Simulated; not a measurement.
## HgO (model structure, started from the cinnabar type, P3₂21, No. 154, 6 atoms in the cell): properties by level of theory

```csv
level (code),lattice constant a (Å),c axis length (Å)
PBE,[?],9.012
PBEsol,[?],8.743
PBE-D3(BJ),[?],8.844
```

Problem. Some entries are withheld; supply them.

Solution. 
- PBE, lattice constant a (Å): 3.807
- PBEsol, lattice constant a (Å): 3.614
- PBE-D3(BJ), lattice constant a (Å): 3.661

The program's density-functional and Hartree–Fock values are scalar-relativistic unless marked +SOC, with PAW data made under PBE.

Static lattice: no zero-point or thermal effects.

A model structure was made by putting elements into a prototype or built by hand; it is no filed structure, need not be a known phase, and can be a saddle point held by its symmetry.
